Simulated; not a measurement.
An unnamed-code run: SrTiO3 with a change (tensor shear ε_xy = +0.33 %); Kohn–Sham DFT with the PBE functional, run in the unnamed code with PAW and 420 eV plane waves, no SOC.

Input:

Unnamed-code input:
```yaml
crystal:
  lattice:
    - [3.9364167579, 0.0129901753, 0]
    - [0.0129901753, 3.9364167579, 0]
    - [0, 0, 3.9364167579]
  atoms:
    - { symbol: Sr, position: [0, 0, 0] }
    - { symbol: Ti, position: [0.5, 0.5, 0.5] }
    - { symbol: O, position: [0.5, 0, 0.5] }
    - { symbol: O, position: [0, 0.5, 0.5] }
    - { symbol: O, position: [0.5, 0.5, 0] }
basis: { ecutwfc: 420, ecutrho_ratio: 4, xc_grid: 2, fft_grid_basis: typed }
kpoints: { mp_grid: { grid: [8, 8, 8] } }
hamiltonian:
  xc: pbe
  dispersion: none
  pseudopotentials: { kind: paw }
scf: { occupations: { method: fermi_dirac, width: 0.05 }, convergence: { dr2_threshold: 0.0000000005 } }
relax: { f_tol: 0.005, max_steps: 50 }
output: { forces: true, stress: true }
checkpoint: { write: state.ck, write_every: 1000 }
```

Output:

```
Relaxation: its limit of steps is 50 (relax.max_steps)
WARN dft: RAYON_NUM_THREADS=1 ignored (pool sized by the plan → 1); use --threads N
Pseudopotentials: kind: paw
Pseudopotential: Sr, paw, valence charge 10
Pseudopotential: Ti, paw, valence charge 12
Pseudopotential: O, paw, valence charge 6
Functional definition: PBE
Crystal: 5 atoms, lattice volume = 60.996 Å³
Basis set: ecut = 420 eV, 1213 PW (Γ), exchange–correlation on 54×54×54 points (8 copies of the dense FFT grid, shifted against one another)
Bands: 25, of which v1, the nominal top of the filled ones, is band 20 counted from 1 (19 counted from 0)
Symmetry: 8 space group operations
Space group: Cmmm (ITA 65), of the structure as read, at distance tolerance 3.9e-5 Å
k-points: 105 of 512
Initial density: superposition of atomic densities (neutral atoms: chi_scale 0, normalization atom), corrected by the library's trained network
Initial wavefunctions: pseudopotential atomic-orbital guess
Eigensolver: davidson
Functional: x = pbe(κ = 0.804, μ = 0.2195149727645171), c = pbe(β = 0.06672455060314922)
SCF iter   1: F=—  HF=-7754.484760 eV  |F-HF|=—  |Δ(HF+E_count)|=         —  Δρ=1.98e-3  dr2=1.48e-3  ethr=1.77e-3  ⟨swp⟩=7.4  Hψ=13592  notcnv=0
all-band conjugate gradients solve this SCF's bands
preconditioner: auto → Resta (q_TF=auto, 2.543 Å⁻¹)
SCF iter   2: F=—  HF=-7754.487124 eV  |F-HF|=—  |Δ(HF+E_count)|=   2.36e-3  Δρ=9.08e-4  dr2=2.28e-4  ethr=3.70e-6  ⟨swp⟩=3.2  Hψ=5589  notcnv=0
SCF iter   3: F=—  HF=-7754.487250 eV  |F-HF|=—  |Δ(HF+E_count)|=   1.25e-4  Δρ=1.88e-4  dr2=1.78e-5  ethr=5.70e-7  ⟨swp⟩=2.3  Hψ=3517  notcnv=0
SCF iter   4: F=—  HF=-7754.486610 eV  |F-HF|=—  |Δ(HF+E_count)|=   6.40e-4  Δρ=6.25e-5  dr2=3.19e-6  ethr=4.46e-8  ⟨swp⟩=2.0  Hψ=4530  notcnv=0
SCF iter   5: F=—  HF=-7754.486610 eV  |F-HF|=—  |Δ(HF+E_count)|=   4.16e-8  Δρ=2.11e-5  dr2=4.66e-7  ethr=7.97e-9  ⟨swp⟩=1.8  Hψ=2705  notcnv=0
SCF iter   6: F=—  HF=-7754.486610 eV  |F-HF|=—  |Δ(HF+E_count)|=   8.48e-8  Δρ=6.23e-6  dr2=4.26e-8  ethr=1.17e-9  ⟨swp⟩=2.3  Hψ=3818  notcnv=0  defer=1
SCF iter   7: F=—  HF=-7754.486610 eV  |F-HF|=—  |Δ(HF+E_count)|=   1.16e-8  Δρ=3.44e-6  dr2=1.16e-8  ethr=1.07e-10  ⟨swp⟩=2.2  Hψ=3684  notcnv=0  defer=1
SCF iter   8: F=—  HF=-7754.486610 eV  |F-HF|=—  |Δ(HF+E_count)|=   2.52e-9  Δρ=1.07e-6  dr2=1.18e-9  ethr=2.90e-11  ⟨swp⟩=2.6  Hψ=3704  notcnv=0  defer=1
SCF iter   9: F=-7754.486610 eV  HF=-7754.486610 eV  |F-HF|=1.09e-11  |Δ(HF+E_count)|=  2.95e-10  Δρ=1.57e-7  dr2=1.85e-11  ethr=1.25e-12  ⟨swp⟩=5.0  Hψ=9769  notcnv=0
SCF 1 converged in 9 iterations: F = -7754.486610 eV  dr2 = 1.85e-11
relax step   1: F+E_penalty+E_count = -7754.48660961 eV  Δ(F+E_penalty+E_count) = +0.000e0 eV  max|allowed force component| = 1.120e-29 eV/Å  Δτ_max = 0.0000 Å  (9 SCF iters, accepted)
the relaxation is at rest under the 8 symmetry operations that the run kept from its start: a minimum is not shown …
SCF converged after 9 iterations
Free energy (F): -7754.486610 eV
Harris-Foulkes:  -7754.486610 eV  (|F-HF|=1.09e-11)
Internal energy: -7754.486610 eV  (E = F + TS)
E sigma→0 (E₀):  -7754.486610 eV
Fermi energy:    10.594881 eV
--- Per-component energies (eV) ---
  E_band       = -218.251731
  E_kinetic    = 1045.755445
  E_local      = -2414.587808  (includes V_loc(G=0)·N_el)
  E_nonlocal   = 347.836522
  E_hartree    = 844.073033
  E_xc         = -495.951850
  E_vxc        = -571.538914  (∫ρ·V_xc dr)
  E_paw        = -4213.382436  (= ΣΔE_a)
  E_vpaw       = -313.870455  (= ΣTr[D̂ρ^β])
  E_aug_tail   = 0.007467  (compensation charges beyond the density's cutoff)
  E_ewald      = -2868.236981
  E_smearing   = -0.000000  (= −TS)
  E_closure    = -0.000000  (closes the sum)
  Σ components = -7754.486610   (vs F -7754.486610, Δ=0.00e0)
  [band-id]    e_kinetic+e_local+e_nonlocal+2·e_hartree+e_vxc+e_vpaw+e_augmentation_tail = -218.251679   (vs E_band -218.251731, Δ=5.20e-5)
--- Forces (eV/Å), atoms counted from 1 ---
  atom   1  Sr     0.00000000    -0.00000000     0.00000000
  atom   2  Ti    -0.00000000     0.00000000     0.00000000
  atom   3  O      0.00000000     0.00000000     0.00000000
  atom   4  O     -0.00000000     0.00000000     0.00000000
  atom   5  O      0.00000000     0.00000000     0.00000000
  max |Σ_I F_I| component: 2.45e-29 eV/Å
--- Stress (GPa, compression-positive) ---
        0.010301      -0.725395       0.000000
       -0.725395       0.010301       0.000000
        0.000000       0.000000       0.008936
  P = ⅓ Tr σ = 0.0098 GPa (0.098 kbar)
  The stress holds the Pulay correction. Without it, at fixed plane waves, as pw.x and ABINIT print it: P = -0.5538 GPa
  The stress includes an estimate of the error left by incomplete SCF convergence (largest component 0.0000 GPa).
--- Band table ---
  band table: none
--- Relaxed structure (1 steps of the walk, 1 accepted, 0 SCFs on fresh bases) ---
  F+E_penalty+E_count = -7754.48660961 eV   max|allowed force component| = 1.120e-29 eV/Å
  atoms:
    - { symbol: Sr, position: [0.0, 0.0, 0.0] }
    - { symbol: Ti, position: [0.5, 0.5, 0.49999999999999994] }
    - { symbol: O, position: [0.5, 2.168404344971009e-19, 0.49999999999999994] }
    - { symbol: O, position: [2.168404344971009e-19, 0.5, 0.49999999999999994] }
    - { symbol: O, position: [0.5, 0.5, 0.0] }
```

The cells carry an imposed strain or load. No phonon test of stability was made. All final runs are without spin polarisation. The cell was made from SrTiO3 in the cubic perovskite structure (space group Pm-3m, No. 221) by this change: tensor shear ε_xy = +0.33 %. Many cubic perovskites are stable only at high temperature; tilts and polar distortions were not tested.
